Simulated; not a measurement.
Base system: ZnSe in the zinc blende structure (space group F-43m, No. 216; a = 5.733 Å). Axes: x, y, z lie along the cube axes.

Level of theory: PBE (PAW, no spin-orbit coupling).

Base values:

The electron mass is 0.090 mₑ (at Γ).

Perturbation: a pure shear with ε_xy = ε_yx = 0.0057, atoms relaxed at fixed cell.

### Question
Predict the new stress.

### Answer
The stress (xx, yy, zz, yz, xz, xy; compression positive) amounts to (0.00, 0.00, -0.01, 0.00, 0.00, -0.42) GPa.

### Question
What happens to the electron mass?

### Answer
The electron mass goes from 0.090 mₑ (at Γ) to 0.089 mₑ (at Γ).

The levels and masses belong to the bands next to the band gap. The cells carry an imposed strain or load. Masses are band curvatures over ±0.01 Å⁻¹ around the edge. No phonon test of stability was made.
